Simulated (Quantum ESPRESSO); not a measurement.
**Worked example: self-consistent single point of La5Ge3O (P6_3/mcm, 18 atoms in the cell) in Quantum ESPRESSO**

Method: PBEsol, GBRV 1.5 ultrasoft (PBESOL) pseudopotentials (plane waves; Quantum ESPRESSO).

Input:

```fortran
&CONTROL
  calculation = 'scf'
  prefix = 'La5Ge3O'
  outdir = './tmp/'
  pseudo_dir = './'
  tprnfor = .true.
  tstress = .true.
/
&SYSTEM
  ibrav = 0
  nat = 18
  ntyp = 3
  ecutwfc = 50
  ecutrho = 250
  occupations = 'smearing'
  smearing = 'gaussian'
  degauss = 0.0147
/
&ELECTRONS
  conv_thr = 1e-10
  mixing_beta = 0.7
/
ATOMIC_SPECIES
La   138.9055  la_pbesol_v1.uspp.F.UPF
Ge    72.6300  ge_pbesol_v1.4.uspp.F.UPF
O     15.9990  o_pbesol_v1.2.uspp.F.UPF
CELL_PARAMETERS {angstrom}
   8.982070116     0.000000000     0.000000000
  -4.491035058     7.778700899     0.000000000
   0.000000000     0.000000000     6.739890000
ATOMIC_POSITIONS {crystal}
La    0.000000000    0.770920000    0.250000000
La    0.000000000    0.229080000    0.750000000
La    0.229080000    0.000000000    0.750000000
La    0.770920000    0.000000000    0.250000000
La    0.229080000    0.229080000    0.250000000
La    0.770920000    0.770920000    0.750000000
La    0.666666667    0.333333333    0.000000000
La    0.333333333    0.666666667    0.000000000
La    0.333333333    0.666666667    0.500000000
La    0.666666667    0.333333333    0.500000000
Ge    0.000000000    0.397770000    0.250000000
Ge    0.000000000    0.602230000    0.750000000
Ge    0.602230000    0.000000000    0.750000000
Ge    0.397770000    0.000000000    0.250000000
Ge    0.602230000    0.602230000    0.250000000
Ge    0.397770000    0.397770000    0.750000000
O     0.000000000    0.000000000    0.000000000
O     0.000000000    0.000000000    0.500000000
K_POINTS {automatic}
3 3 3  0 0 0
```

Output (repeated stretches shortened):

```
     Message from routine setup:
     using ibrav=0 with symmetry is DISCOURAGED, use correct ibrav instead
     G-vector sticks info
     --------------------
     sticks:   dense  smooth     PW     G-vecs:    dense   smooth      PW
     Sum        4939    3985   1069               211979   151833   21449

     bravais-lattice index     =            0
     lattice parameter (alat)  =      16.9737  a.u.
     unit-cell volume          =    3177.8466 (a.u.)^3
     number of atoms/cell      =           18
     number of atomic types    =            3
     number of electrons       =       206.00
     number of Kohn-Sham states=          124
     kinetic-energy cutoff     =      50.0000  Ry
     charge density cutoff     =     250.0000  Ry
     scf convergence threshold =      1.0E-10
     mixing beta               =       0.7000
     number of iterations used =            8  plain     mixing
     Exchange-correlation= SLA  PW   PSX  PSC
                           (   1   4  10   8   0   0   0)

     crystal axes: (cart. coord. in units of alat)
               a(1) = (   1.000000   0.000000   0.000000 )
               a(2) = (  -0.500000   0.866025   0.000000 )
               a(3) = (   0.000000   0.000000   0.750372 )

     reciprocal axes: (cart. coord. in units 2 pi/alat)
               b(1) = (  1.000000  0.577350 -0.000000 )
               b(2) = (  0.000000  1.154701  0.000000 )
               b(3) = (  0.000000 -0.000000  1.332673 )

     ./la_pbesol_v1.uspp.F.UPF
     Pseudo is Ultrasoft + core correction, Zval = 11.0
     Using radial grid of  995 points,  8 beta functions with:
     Q(r) pseudized with  8 coefficients,  rinner =    1.700   1.700   1.700
                                                       1.700   1.700   1.700
                                                       1.700

     ./ge_pbesol_v1.4.uspp.F.UPF
     Pseudo is Ultrasoft + core correction, Zval = 14.0
   [... lines left out ...]
        15        Ge     tau(  15) = (   0.3011150   0.5215465   0.1875929  )
        16        Ge     tau(  16) = (   0.1988850   0.3444789   0.5627787  )
        17        O      tau(  17) = (   0.0000000   0.0000000   0.0000000  )
        18        O      tau(  18) = (   0.0000000   0.0000000   0.3751858  )

     number of k points=     6  Gaussian smearing, width (Ry)=  0.0147
                       cart. coord. in units 2pi/alat
        k(    1) = (   0.0000000   0.0000000   0.0000000), wk =   0.0740741
        k(    2) = (   0.0000000   0.0000000   0.4442244), wk =   0.1481481
        k(    3) = (   0.0000000   0.3849002   0.0000000), wk =   0.4444444
        k(    4) = (   0.0000000   0.3849002   0.4442244), wk =   0.8888889
        k(    5) = (   0.3333333   0.5773503   0.0000000), wk =   0.1481481
        k(    6) = (   0.3333333   0.5773503   0.4442244), wk =   0.2962963

     Dense  grid:   211979 G-vectors     FFT dimensions: (  90,  90,  72)

     Smooth grid:   151833 G-vectors     FFT dimensions: (  80,  80,  60)

     Initial potential from superposition of free atoms

     starting charge     205.7013, renormalised to     206.0000

     negative rho (up, down):  7.540E-01 0.000E+00
     Self-consistent Calculation

     iteration #  1     ecut=    50.00 Ry     beta= 0.70
     Davidson diagonalization with overlap
     ethr =  1.00E-02,  avg # of iterations =  2.0

     Threshold (ethr) on eigenvalues was too large:
     Diagonalizing with lowered threshold

     Davidson diagonalization with overlap
     ethr =  6.55E-04,  avg # of iterations =  2.0

     negative rho (up, down):  6.422E-01 0.000E+00

     total energy              =   -2366.20691762 Ry
     estimated scf accuracy    <       1.30776911 Ry

     iteration #  2     ecut=    50.00 Ry     beta= 0.70
     Davidson diagonalization with overlap
     ethr =  6.35E-04,  avg # of iterations =  6.8

     negative rho (up, down):  5.999E-01 0.000E+00

     total energy              =   -2365.19693274 Ry
     estimated scf accuracy    <       9.34237657 Ry

     iteration #  3     ecut=    50.00 Ry     beta= 0.70
     Davidson diagonalization with overlap
     ethr =  6.35E-04,  avg # of iterations =  8.0

     negative rho (up, down):  5.794E-01 0.000E+00

     total energy              =   -2366.76948987 Ry
     estimated scf accuracy    <       0.87777332 Ry

   [... 11 blocks of this kind left out ...]

     iteration # 15     ecut=    50.00 Ry     beta= 0.70
     Davidson diagonalization with overlap
     ethr =  1.41E-12,  avg # of iterations =  5.0

     negative rho (up, down):  5.590E-01 0.000E+00

     total energy              =   -2366.88408273 Ry
     estimated scf accuracy    <          8.6E-10 Ry

     iteration # 16     ecut=    50.00 Ry     beta= 0.70
     Davidson diagonalization with overlap
     ethr =  4.17E-13,  avg # of iterations =  4.3

     negative rho (up, down):  5.590E-01 0.000E+00
     End of self-consistent calculation

          k = 0.0000 0.0000 0.0000 ( 18959 PWs)   bands (ev):

   -21.4118 -21.3195 -21.2840 -21.2840 -21.2462 -21.2462 -21.1482 -21.1424
   -20.9416 -20.9404 -11.9505 -11.9505 -11.9497 -11.9497 -11.9495 -11.9487
   -11.9487 -11.9478 -11.9454 -11.9454 -11.9453 -11.9450 -11.9426 -11.9426
   -11.9424 -11.9388 -11.9388 -11.9382 -11.9319 -11.9313 -11.9309 -11.9309
   -11.9300 -11.9300 -11.9266 -11.9266 -11.9262 -11.9253 -11.9253 -11.9242
    -7.8262  -7.5834  -5.8139  -5.7403  -5.4331  -5.4331  -5.4231  -5.2593
    -5.2593  -5.1832  -5.1832  -5.0091  -5.0091  -4.8871  -4.8613  -4.8613
    -4.8371  -4.8371  -4.7358  -4.6702  -4.6247  -4.6247  -4.5879  -4.5879
    -4.5720  -4.5720  -4.5476  -4.5476  -4.4924  -4.2927  -3.9789  -3.9760
     3.2640   4.1470   4.1470   4.3467   4.3467   4.3766   6.6287   7.0001
     7.0001   7.0753   7.0753   7.1794   8.8791   8.9659   9.3360   9.3360
     9.3635   9.5391   9.5391   9.7854   9.7854  10.2585  10.2585  10.6602
    10.8251  10.8251  11.0608  11.0617  11.0617  11.1431  11.1431  11.4168
    11.4779  11.6313  11.6313  11.8834  12.0239  12.5260  12.5260  12.5646
    13.1030  13.1030  13.2299  13.2299  13.2445  13.2473  13.2932  13.2936
    13.3218  13.3219  13.3349  13.3349

          k = 0.0000 0.0000 0.4442 ( 18959 PWs)   bands (ev):

   -21.3885 -21.3424 -21.2746 -21.2746 -21.2557 -21.2557 -21.0976 -21.0941
   -20.9938 -20.9937 -11.9508 -11.9508 -11.9504 -11.9504 -11.9495 -11.9487
   -11.9480 -11.9480 -11.9463 -11.9463 -11.9453 -11.9452 -11.9410 -11.9410
   -11.9408 -11.9392 -11.9392 -11.9389 -11.9317 -11.9314 -11.9306 -11.9306
   -11.9302 -11.9302 -11.9263 -11.9263 -11.9257 -11.9257 -11.9256 -11.9246
    -7.7658  -7.6439  -5.4817  -5.4755  -5.4755  -5.3827  -5.3827  -5.3695
    -5.2350  -5.0046  -5.0022  -5.0022  -4.9540  -4.9540  -4.8746  -4.8271
    -4.8271  -4.8036  -4.8036  -4.7015  -4.6797  -4.6797  -4.6354  -4.6354
    -4.5865  -4.5865  -4.5705  -4.5705  -4.5126  -4.4304  -4.3873  -4.2338
     3.5349   4.0849   4.2228   4.2228   4.3342   4.3342   6.7554   6.9746
     6.9746   7.0498   7.0570   7.0570   9.3755   9.4982   9.5408   9.5408
   [... lines left out ...]
     the Fermi energy is    11.4641 ev
!    total energy              =   -2366.88408273 Ry
   [... lines left out ...]
     atom    7 type  1   force =    -0.00000000   -0.00000000    0.00000000
     atom    8 type  1   force =     0.00000000    0.00000000    0.00000000
     atom    9 type  1   force =    -0.00000000   -0.00000000   -0.00000000
     atom   10 type  1   force =     0.00000000    0.00000000    0.00000000
     atom   11 type  2   force =    -0.00148344    0.00256940   -0.00000000
     atom   12 type  2   force =     0.00148344   -0.00256940    0.00000000
     atom   13 type  2   force =    -0.00296688    0.00000000    0.00000000
     atom   14 type  2   force =     0.00296688   -0.00000000    0.00000000
     atom   15 type  2   force =    -0.00148344   -0.00256940   -0.00000000
     atom   16 type  2   force =     0.00148344    0.00256940   -0.00000000
     atom   17 type  3   force =     0.00000000   -0.00000000    0.00000000
     atom   18 type  3   force =     0.00000000    0.00000000    0.00000000

     Total force =     0.016022     Total SCF correction =     0.000013

     negative rho (up, down):  5.590E-01 0.000E+00
          total   stress  (Ry/bohr**3)                   (kbar)     P=      -26.05
  -0.00016386   0.00000000   0.00000000          -24.11        0.00        0.00
   0.00000000  -0.00016386   0.00000000            0.00      -24.11        0.00
   0.00000000   0.00000000  -0.00020352            0.00        0.00      -29.94

   JOB DONE.
```

The run converged in 16 iterations.

The starting cell comes from a database of computed structures (which also holds hypothetical and non-ambient phases and stackings), without a prior relaxation at this level.

Cost on one core of a shared machine: roughly 20 min.
